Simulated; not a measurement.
Band offsets of GaAs less GaP at a (001) junction, both in the zinc blende type on the lattice of GaAs strained by +3 %, plain interfaces, from a 6/6 superlattice relaxed at PBE. Every level ran on that geometry; hybrids on coarser meshes.

Methods: PBE (plane waves to 420 eV, PAW); r2SCAN (plane waves to 500 eV, PAW); HSE06 (plane waves to 420 eV, PAW); HSE06 with spin-orbit coupling (plane waves to 420 eV, PAW). Geometries and values that name no level are of the first. Values not marked SOC have no spin–orbit coupling; PBE gaps are too small against experiment. Its k-point mesh 8×8×1, Fermi–Dirac width 0.01 eV. HSE06 ran on meshes of its own (5×5×4, 4×4×1, 4×4×3); its edges and gaps are taken over the mesh and over extra points off it, mostly where PBE has its edges. With spin–orbit coupling the bulk cells ran on a coarser mesh than without, so small differences between the two HSE06 rows aren't due to the coupling alone.

```json
[
 {"level": "r2SCAN", "valence offset (eV)": "+0.10", "conduction offset (eV)": "-0.49", "alignment": "type I"},
 {"level": "HSE06", "valence offset (eV)": "…", "conduction offset (eV)": "…", "alignment": "type I"},
 {"level": "HSE06+SOC", "valence offset (eV)": "…", "conduction offset (eV)": "…", "alignment": "…"}
]
```

Some entries are withheld; supply them.


- HSE06, valence offset (eV): +0.18
- HSE06, conduction offset (eV): -0.53
- HSE06+SOC, valence offset (eV): +0.23
- HSE06+SOC, conduction offset (eV): -0.59
- HSE06+SOC, alignment: type I

Why is there no PBE row?

PBE closes the gap, or all but closes it, in a layer or in the superlattice, so band counts don't tell its edges and its line-up can't be trusted.
